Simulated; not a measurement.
Band offset of CdSe/CdTe (001) on CdTe by the potential line-up, from a (001) superlattice of 6 double layers of CdSe and 6 of CdTe (both in the zinc blende type), in-plane lattice that of CdTe strained by -2 %; the cell holds Cd12Se6Te6 (CdSe held in this type, which need not be the stable form). Offsets are the edge of CdTe less that of CdSe.

Levels used, each named beside its values: PBE (plane waves to 420 eV, PAW); HSE06 (plane waves to 420 eV, PAW). Geometries and values that name no level are of the first. Spin–orbit coupling is left out; with elements this heavy it can move edges by tenths of an eV. Its k-point mesh 5×5×1, Fermi–Dirac width 0.01 eV. HSE06 ran on meshes of its own (4×4×4, 4×4×3); its edges and gaps are taken over the mesh and over extra points off it, mostly where PBE has its edges.

```json
[
 {"quantity (eV)": "valence edge over the bulk's mean potential (HSE06)", "CdSe": "-0.193", "CdTe": "-0.512"},
 {"quantity (eV)": "conduction edge over the same (HSE06)", "CdSe": "0.941", "CdTe": "0.905"}
]
```

In the superlattice the mean electrostatic potential energy in CdTe lies +0.678 eV against that in CdSe (PBE).

### Question
Work out the offsets and the type of alignment.

### Answer
Valence: -0.512 − (-0.193) + (+0.678) = +0.36 eV. Conduction: 0.905 − (0.941) + (+0.678) = +0.64 eV. The junction is type II (staggered).
